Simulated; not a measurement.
An input (PBE, no SOC):

Input:
```yaml
crystal:
  lattice:
    - [3.0294338441, 0, 0.043320904]
    - [-1.514716922, 2.6235666681, -0.021660452]
    - [0.0823525072, 0, 5.7589165878]
  atoms:
    - { symbol: Cd, position: [0.6666666667, 0.3333333333, 0.75] }
    - { symbol: Cd, position: [0.3333333333, 0.6666666667, 0.25] }
basis: { ecutwfc: 420, ecutrho_ratio: 4, xc_grid: 2, fft_grid_basis: typed }
kpoints: { mp_grid: { grid: [22, 22, 10] } }
hamiltonian:
  xc: pbe
  dispersion: none
  pseudopotentials: { kind: paw }
scf: { occupations: { method: fermi_dirac, width: 0.1 }, convergence: { dr2_threshold: 0.0000000002 } }
relax: { f_tol: 0.005, max_steps: 50 }
output: { forces: true, stress: true }
checkpoint: { write: state.ck, write_every: 1000 }
```

Problem. Which symmetry and how many k-points will the program report, and about how many plane waves at Γ?

Solution. Space group C2/c (ITA 15) with 4 operations, k-points 1278 of 4840, and 877 plane waves at Γ.

The cells carry an imposed strain or load. Whether these cells are dynamically stable was not tested. The cell was made from Cd in the hcp (Mg type) structure (space group P6_3/mmc, No. 194) by this change: tensor shear ε_xz = +1.43 %.
